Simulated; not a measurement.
Starting geometry of a relaxation of a model of amorphous Ti20O40H2, as a relaxation without the moments of this run left it. It is a model cell: composition and starting density were chosen by hand, and all elements were melted together. Formal charges leave 2 electrons over.

```xyz
62
Lattice="9.0728 0.0000 0.0000 0.0000 9.0728 0.0000 0.0000 0.0000 9.0728" Properties=species:S:1:pos:R:3 pbc="T T T"
Ti     6.4240     2.9501     6.7692
Ti     4.4276     0.1967     6.7018
Ti     3.8306     1.3477     0.7383
Ti     5.6179     0.3068     2.7505
Ti     7.8721     5.5575     5.0988
Ti     7.4162     0.3979     8.8084
Ti     5.8932     6.5300     1.1924
Ti     4.9059     6.0014     5.3774
Ti     1.0740     0.3810     2.0340
Ti     0.1064     7.0350     8.8243
Ti     7.3179     8.9120     5.4138
Ti     1.1700     3.6991     0.9610
Ti     1.7618     5.0174     6.6225
Ti     7.9813     2.3396     3.5905
Ti     2.1455     2.1303     4.7679
Ti     1.2224     6.4049     3.1011
Ti     7.4340     3.8969     0.4522
Ti     4.1066     4.6481     8.5078
Ti     1.7716     7.9755     5.4332
Ti     4.7483     3.7380     2.8022
O      8.9122     8.7137     8.1175
O      8.5881     6.3127     3.4771
O      7.4526     1.8263     5.5914
O      6.2824     9.0119     7.2007
O      8.5511     3.0880     1.7412
O      4.8282     2.2155     6.7734
O      7.3838     0.2966     3.6125
O      1.7206     8.2244     3.5401
O      4.2965     6.2336     0.2637
O      1.9373     6.0942     4.8973
O      3.5145     2.8542     3.8494
O      1.8662     1.8168     0.9867
O      3.9525     7.6067     5.9624
O      8.8640     4.9935     0.0973
O      8.3122     3.8930     4.3099
O      5.1399     0.5252     4.7587
O      5.5926     7.5931     2.6015
O      1.5441     3.3582     5.9077
O      1.7396     6.9774     7.5322
O      7.5099     2.2971     8.3659
O      6.3398     4.8399     1.7586
O      8.5428     0.5204     1.3924
O      1.7966     4.8035     2.1843
O      8.9437     5.5031     6.5322
O      4.1805     3.2605     1.0033
O      2.5645     0.6550     5.7983
O      9.0495     8.3204     5.5997
O      3.8149     5.0733     6.6879
O      3.7052     0.5253     2.3048
O      6.2724     4.5622     5.7292
O      5.7990     0.8000     0.9380
O      6.0912     2.5090     3.0940
O      0.7816     1.6161     3.5867
O      5.9715     4.2686     8.2802
O      1.0416     7.4653     1.2481
O      7.2652     7.2913     0.2664
O      3.6475     0.2312     8.3613
O      4.5636     5.3511     3.7282
O      6.5554     7.0328     5.2791
O      2.1781     4.2509     8.4585
H      5.2001     1.5028     4.7819
H      2.5515     7.2746     7.9962
```

Level of theory: PBE, scalar-relativistic without spin-orbit coupling (plane waves to 420 eV, PAW). Sampling: the zone centre alone; Fermi-Dirac width 0.01 eV; collinear spin, started from moments on atoms (at the end a net moment of 0.0 μB, with unpaired spins of both signs, a broken-symmetry state; no other order was tried). One k-point is coarse where levels lie close to the Fermi energy, as here: forces can move by some tenths of an eV/Å on a denser mesh. The cell is held.

Cut-offs for bonds: Ti-Ti 3.12 Å, Ti-O 2.46 Å, Ti-H 2.10 Å, O-O 1.58 Å, O-H 1.16 Å, H-H 0.90 Å. Two cations that share two anions don't count as bonded, nor two that share one unless they lie closer than Ti-Ti 3.04 Å.

Q: What does the relaxation do?

A: The energy falls by 0 meV/atom in 5 steps, and the largest force component goes from 0.11 to 0.018 eV/Å. The calculation finished and met its thresholds. The atoms hardly move, by about 0.02 Å at most, which is too little to tell from the error of the single k-point. Stress components of up to 0.9 GPa stay. Mean coordination at one set of cut-offs (metal atoms count anions alone where O, N, F or Cl are present): Ti 5.25 to 5.25, O 2.67 to 2.67, H 1.00 to 1.00.
